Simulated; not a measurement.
Antifluorite Na₂O, treated with HSE06 (PAW).

Run with plane-wave cutoff 460 eV, 8×8×8 k mesh, Fermi–Dirac smearing 0.01 eV, scalar-relativistic PAW data made under PBE.

Cell (relaxed at this level):

```cif
data_Na2O
_chemical_formula_sum 'Na2 O1'
_space_group_name_H-M_alt 'P 1'
_space_group_IT_number 1
_cell_length_a 3.89489
_cell_length_b 3.89489
_cell_length_c 3.89489
_cell_angle_alpha 60.000
_cell_angle_beta 60.000
_cell_angle_gamma 60.000
loop_
_space_group_symop_operation_xyz
  'x, y, z'
loop_
_atom_site_label
_atom_site_type_symbol
_atom_site_fract_x
_atom_site_fract_y
_atom_site_fract_z
_atom_site_occupancy
Na1 Na 0.25000 0.25000 0.25000 1
Na2 Na 0.75000 0.75000 0.75000 1
O1 O 0.00000 0.00000 0.00000 1
```

Question: Predict the bulk modulus B0, band gap and pressure derivative B′ of the bulk modulus.

Answer: 
* **bulk modulus B0**: 51.7 GPa
* **band gap**: 3.47 eV (on the SCF k mesh)
* **pressure derivative B′ of the bulk modulus**: 4.3

The program is a quantum-chemistry and plane-wave code.
